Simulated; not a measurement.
```
W
1.0
    2.77819     0.00000     0.00000
   -1.38910     2.40599     0.00000
    0.00000     0.00000    27.11323
W
11
Direct
  0.00000   0.00000   0.99927
  0.33333   0.66667   0.08996
  0.00000   0.00000   0.18119
  0.33333   0.66667   0.27231
  0.00000   0.00000   0.36347
  0.33333   0.66667   0.45471
  0.00000   0.00000   0.54587
  0.33333   0.66667   0.63700
  0.00000   0.00000   0.72822
  0.33333   0.66667   0.81891
  0.66667   0.33333   0.90909
```

The numbers are results of PBE (plane waves to 420 eV, PAW), not measurements. No spin–orbit coupling. Its k-point mesh 27×27×4, Fermi–Dirac width 0.1 eV.

Task: This stack holds a planar fault. Which, and at what energy?

Result: 1 × E fault in 2H of W (a hypothetical close-packed parent; tungsten is bcc, so a negative fault energy is possible), layers chhhhhhhhcc; about -255 mJ/m² each.
